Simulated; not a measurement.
The parent structure is Pt in the fcc (Cu type) structure (space group Fm-3m, No. 225; a = 3.972 Å; relaxed with 0.1 eV smearing). Axes: x, y, z lie along the cube axes.

The values are results of PBE (plane waves to 420 eV, PAW, without spin-orbit coupling), earlier PAW set, not measurements.

It is then changed as follows: tensor shear ε_xy = −3.18 % (engineering shear γ = -0.0636); the atoms relax in the strained cell.

**Question.** Predict the stress tensor and what it implies for the stiffness.

**Answer.** Stress of the strained cell less that of the base (GPa, compression positive):
```
    2.1     5.0     0.0
    5.0     2.1     0.0
    0.0     0.0    -1.0
```

Then −Δσ/γ with γ = 2ε = -0.0636 gives secant stiffness values (nonlinear terms included at this strain): C66 ≈ 79 GPa.

As a check, the harmonic strain energy −½ V₀ Δσ:ε is 16 meV/atom; the computed energy rise is 15 meV/atom.

Whether these cells are dynamically stable was not tested. All final runs are without spin polarisation.

The program is a first-principles code.
